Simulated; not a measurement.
The parent structure is GaP in the zinc blende structure (space group F-43m, No. 216; a = 5.4386 Å). Axes: x, y, z lie along the cube axes.

Computed with PBEsol, PAW, 420 eV (no spin-orbit coupling).

Base values:

```
Quantity   Result
--------  -------
Band gap  1.45 eV
```

Modification: uniaxial strain ε_zz = +2.00 %, all other strain components held at zero, atoms relaxed at fixed cell.

Task: How does this affect the band gap?

Result: The band gap shrinks by 0.058 eV (1.45 eV → 1.40 eV).

No phonon test of stability was made.
